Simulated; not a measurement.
A run: a single point on Cu3N with a change (pressure 0.9 GPa), its geometry relaxed with PBEsol; r2SCAN (plane waves to 500 eV, PAW, without spin-orbit coupling).

Input:

Input:
```yaml
crystal:
  lattice:
    - [3.7566944089, 0, 0]
    - [0, 3.7566944089, 0]
    - [0, 0, 3.7566944089]
  atoms:
    - { symbol: N, position: [0, 0, 0] }
    - { symbol: Cu, position: [0.5, 0, 0] }
    - { symbol: Cu, position: [0, 0, 0.5] }
    - { symbol: Cu, position: [0, 0.5, 0] }
basis: { ecutwfc: 500, ecutrho_ratio: 4, xc_grid: 4, fft_grid_basis: typed }
kpoints: { mp_grid: { grid: [12, 12, 12] } }
hamiltonian:
  xc: r2scan
  dispersion: none
  pseudopotentials: { kind: paw }
scf: { occupations: { method: fermi_dirac, width: 0.05 }, convergence: { dr2_threshold: 0.0000000004 } }
output: { forces: true, stress: true }
checkpoint: { write: state.ck, write_every: 1000 }
```

Output (explanatory and most iteration lines left out):

```
Pseudopotential: N, paw, valence charge 5
Pseudopotential: Cu, paw, valence charge 19
Crystal: 4 atoms, lattice volume = 53.017 Å³
Basis set: ecut = 500 eV, 1357 PW (Γ), exchange–correlation on 120×120×120 points (64 copies of the dense FFT grid, shifted against one another)
Bands: 36, of which v1, the nominal top of the filled ones, is band 31 counted from 1 (30 counted from 0)
Symmetry: 48 space group operations
Space group: Pm-3m (ITA 221), of the structure as read, at distance tolerance 3.8e-5 Å
k-points: 84 of 1728
Functional: x = r2scan, c = r2scan; τ floored in thin density (d = 2e-4 eV/Å³)
SCF iter   1: F=—  HF=-20277.631262 eV  |F-HF|=—  |Δ(HF+E_count)|=         —  Δρ=4.00e-2  dr2=5.08e-1  dr2_τ=1.06e-1  ethr=1.77e-3  ⟨swp⟩=6.0  Hψ=10263  notcnv=0
SCF iter   2: F=—  HF=-20277.609684 eV  |F-HF|=—  |Δ(HF+E_count)|=   2.16e-2  Δρ=1.82e-2  dr2=7.98e-2  dr2_τ=5.72e-3  ethr=8.20e-4  ⟨swp⟩=2.2  Hψ=5336  notcnv=0  defer=62
SCF 1 converged in 12 iterations: F = -20277.563060 eV  dr2 = 1.97e-11
SCF converged after 12 iterations
Free energy (F): -20277.563060 eV
Internal energy: -20277.562320 eV  (E = F + TS)
E sigma→0 (E₀):  -20277.562690 eV
Entropy (-TS):   -0.000740 eV (-0.185 meV/atom)
Fermi energy:    11.912144 eV
--- Forces (eV/Å), atoms counted from 1 ---
  atom   1  N     -0.00000000    -0.00000000    -0.00000000
  atom   2  Cu    -0.00000000    -0.00000000    -0.00000000
  atom   3  Cu     0.00000000     0.00000000     0.00000000
  atom   4  Cu     0.00000000     0.00000000    -0.00000000
--- Stress (GPa, compression-positive) ---
        3.326840       0.000000       0.000000
        0.000000       3.326840       0.000000
        0.000000       0.000000       3.326840
  P = ⅓ Tr σ = 3.3268 GPa (33.268 kbar)
```

Single points use the geometry relaxed with PBEsol. Load acts through the strain it causes; cell and atoms are relaxed under it. Stability against distortions was not tested. The final runs are not spin-polarised. The cell was made from Cu3N (space group Pm-3m, No. 221) by this change: pressure 0.9 GPa.
